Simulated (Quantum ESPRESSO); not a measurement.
# Convergence test for La2InSi2 (Pbam, 20 atoms in the cell)

```xyz
20
Lattice="7.7172 0.0000 0.0000 0.0000 14.9365 0.0000 0.0000 0.0000 4.4388" Properties=species:S:1:pos:R:3 pbc="T T T"
La     5.7939     0.5274     2.2194
La     1.9234    14.4091     2.2194
La     1.9352     6.9409     2.2194
La     5.7820     7.9957     2.2194
La     4.7237     4.2288     2.2194
La     2.9935    10.7077     2.2194
La     0.8651     3.2394     2.2194
La     6.8521    11.6971     2.2194
In     7.2178     5.6196     0.0000
In     0.4994     9.3170     0.0000
In     3.3592     1.8487     0.0000
In     4.3580    13.0878     0.0000
Si     4.2531     6.3332     0.0000
Si     3.4641     8.6033     0.0000
Si     0.3945     1.1350     0.0000
Si     7.3227    13.8015     0.0000
Si     6.3384     2.7397     0.0000
Si     1.3788    12.1969     0.0000
Si     2.4798     4.7286     0.0000
Si     5.2374    10.2079     0.0000
```

Computed with PBEsol, GBRV 1.5 ultrasoft (PBESOL) pseudopotentials (plane waves; Quantum ESPRESSO).

The starting cell comes from a database of computed structures (which also holds hypothetical and non-ambient phases and stackings), without a prior relaxation at this level. Without a gap this mesh is coarse (it stands for a supercell whose shortest vector is 18 Å).

Held fixed: occupations = smearing; smearing = marzari-vanderbilt; degauss = 0.0073499 Ry; potentials = {La: la_pbesol_v1.uspp.F.UPF, In: in_pbesol_v1.4.uspp.F.UPF, Si: si_pbesol_v1.uspp.F.UPF}; K_POINTS = automatic 3 2 4 0 0 0; conv_thr = 1e-10 Ry; mixing_beta = 0.7. Moved along with it: ecutrho.

ΔF is the free energy per atom less that of the last row (60 Ry).

```json
[
 {"ecutwfc": "16 Ry", "ΔF (meV/atom)": "8797.0", "pressure (GPa)": "-194.67", "largest force (eV/Å)": "0.266", "plane waves": "3768", "iterations": "16"},
 {"ecutwfc": "20 Ry", "ΔF (meV/atom)": "2297.8", "pressure (GPa)": "-69.88", "largest force (eV/Å)": "0.139", "plane waves": "5256", "iterations": "16"},
 {"ecutwfc": "24 Ry", "ΔF (meV/atom)": "519.0", "pressure (GPa)": "-23.60", "largest force (eV/Å)": "0.137", "plane waves": "6886", "iterations": "15"},
 {"ecutwfc": "28 Ry", "ΔF (meV/atom)": "90.3", "pressure (GPa)": "-7.54", "largest force (eV/Å)": "0.134", "plane waves": "8668", "iterations": "15"},
 {"ecutwfc": "32 Ry", "ΔF (meV/atom)": "(withheld)", "pressure (GPa)": "-3.20", "largest force (eV/Å)": "0.134", "plane waves": "10606", "iterations": "15"},
 {"ecutwfc": "36 Ry", "ΔF (meV/atom)": "16.0", "pressure (GPa)": "-2.70", "largest force (eV/Å)": "0.133", "plane waves": "12640", "iterations": "15"},
 {"ecutwfc": "40 Ry", "ΔF (meV/atom)": "(withheld)", "pressure (GPa)": "-2.91", "largest force (eV/Å)": "0.133", "plane waves": "14804", "iterations": "15"},
 {"ecutwfc": "46 Ry", "ΔF (meV/atom)": "4.4", "pressure (GPa)": "-2.84", "largest force (eV/Å)": "0.133", "plane waves": "18230", "iterations": "15"},
 {"ecutwfc": "52 Ry", "ΔF (meV/atom)": "2.2", "pressure (GPa)": "-2.68", "largest force (eV/Å)": "0.133", "plane waves": "21923", "iterations": "15"},
 {"ecutwfc": "60 Ry", "ΔF (meV/atom)": "0.00", "pressure (GPa)": "-2.84", "largest force (eV/Å)": "0.133", "plane waves": "27152", "iterations": "15"}
]
```

Task: Fill in the missing entries.

Result: 
- 32 Ry, ΔF (meV/atom): 20.1
- 40 Ry, ΔF (meV/atom): 12.5
